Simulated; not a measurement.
MgO2H2 (P-3m1, No. 164) was calculated with r²SCAN+rVV10 (PAW).

Numerical settings: plane-wave cutoff 500 eV, 18×18×10 k mesh (along the axes of the cell as run), Fermi–Dirac smearing 0.05 eV, scalar-relativistic PAW data made under PBE.

Computed at the level's own relaxed cell.

Task: Predict the equilibrium volume per atom, equilibrium lattice constant a, c axis length and band gap.

Result: 
- equilibrium volume per atom = 7.85 Å³/atom
- equilibrium lattice constant a = 3.134 Å
- c axis length = 4.613 Å
- band gap = 5.25 eV (on the SCF k mesh)

The computed numbers hold no vibrational or temperature effects.

It cost about 110 core-seconds (a rough figure) of CPU time.
